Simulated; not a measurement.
Input and output of a self-consistent single point for AlFe (Pm-3m, 2 atoms in the cell) (unnamed code).

Level of theory: PBE, PAW files (plane waves; the unnamed code).

```
AlFe
1.0
    2.81307     0.00000     0.00000
    0.00000     2.81307     0.00000
    0.00000     0.00000     2.81307
Al Fe
1 1
Direct
  0.00000   0.00000   0.00000
  0.50000   0.50000   0.50000
```
Moments meant for the start (each program seeds them in its own way; μB, in the order of the atoms Al Fe): 0.0 4.0.

Reference input (self-consistent single point, DFT, PBE, plane waves, PAW files): kpoints.mp_grid.grid = 12 12 12; hamiltonian.xc = pbe; hamiltonian.pseudopotentials = {kind: paw} (the program's default PAW files); magnetization.spin_polarized = true; scf.occupations.method = cold; scf.occupations.width = 0.2 eV. This run's input differs from it in these lines:

Unnamed-code input:
```diff
@@ -9,3 +9,3 @@
 kpoints:
-  mp_grid: { grid: [12, 12, 12] }
+  mp_grid: { grid: [7, 7, 7] }
 hamiltonian:
```

Output, abridged:

```
SCF iter   1: F=—  HF=-5019.651366 eV  |F-HF|=—  |Δ(HF+E_count)|=         —  Δρ=2.81e-1 (↑2.81e-1 ↓1.71e-1)  dr2=2.41e0  dr2_m=1.02e1  M=1.000 μB ∫|m|=1.148 μB  β_m=0.30  ethr=3.10e-3  ⟨swp⟩=4.1  Hψ=2787  notcnv=0
Mixer restart at iter 1: flushing history
all-band conjugate gradients solve this SCF's bands
preconditioner: auto → none
   [... lines left out ...]
SCF iter  14: F=—  HF=-5018.567927 eV  |F-HF|=—  |Δ(HF+E_count)|=   1.85e-7  S|Δr|=    0.00e0  Δρ=9.06e-6 (↑9.06e-6 ↓7.75e-6)  dr2=6.15e-9  dr2_m=1.26e-8  M=0.591 μB ∫|m|=0.670 μB  β_m=0.94  ethr=5.26e-10  ⟨swp⟩=7.2  Hψ=2563  notcnv=0
SCF iter  15: F=-5018.567927 eV  HF=-5018.567927 eV  |F-HF|=1.27e-11  |Δ(HF+E_count)|=   1.65e-8  S|Δr|=    0.00e0  Δρ=5.47e-7 (↑5.47e-7 ↓3.57e-7)  dr2=3.85e-11  dr2_m=3.22e-11  M=0.591 μB ∫|m|=0.670 μB  ethr=3.23e-11  ⟨swp⟩=3.1  Hψ=1539  notcnv=0
SCF 1 converged in 15 iterations: F = -5018.567927 eV  dr2 = 3.85e-11
Stability not checked (fill_not_monotonic)
Magnetization: 0.5910 μB (9.7955 up, 9.2045 down)
Absolute magnetization: 0.6700 μB (∫|ρ↑−ρ↓|, with the PAW one-centre terms)
Spin contamination: 0.0050 ħ² per cell (⟨S²⟩ above its minimum at these occupations)
Per-site moments (μB) at R_I (Å): [(-0.02054413183074446, 1.004928766317834), (0.6130766335241247, 1.004928766317834)]
Free energy (F): -5018.567927 eV
Internal energy: -5018.574178 eV  (E = F + TS)
E sigma→0 (E₀):  -5018.570010 eV
Entropy (-TS):   0.006251 eV (3.126 meV/atom)
Fermi energy:    15.084607 eV
   [... lines left out ...]
  atom   2  Fe     0.00000000    -0.00000000     0.00000000
--- Stress (GPa, compression-positive) ---
       12.756904      -0.000000      -0.000000
       -0.000000      12.756904       0.000000
        0.000000       0.000000      12.756904
  P = ⅓ Tr σ = 12.7569 GPa (127.569 kbar)
  The stress holds the Pulay correction. Without it, at fixed plane waves, as pw.x and ABINIT print it: P = 12.6434 GPa
```

The run converged in 15 iterations. Against the reference run the free energy falls by 1.4 meV/atom, the pressure hardly changes (12.85 to 12.76 GPa) and the size of the net moment goes from 0.33 to 0.30 μB/atom.

The starting cell comes from a database of computed structures (which also holds hypothetical and non-ambient phases and stackings), without a prior relaxation at this level. Its lattice was rescaled by a random factor within 2.5 % of one. The moments shrank to a small part of their start, a low-spin state that need not be the lowest. With a pressure of about 13 GPa the cell is away from its equilibrium volume at this level. The unnamed code's pressure includes its estimate of the finite-basis (Pulay) stress.
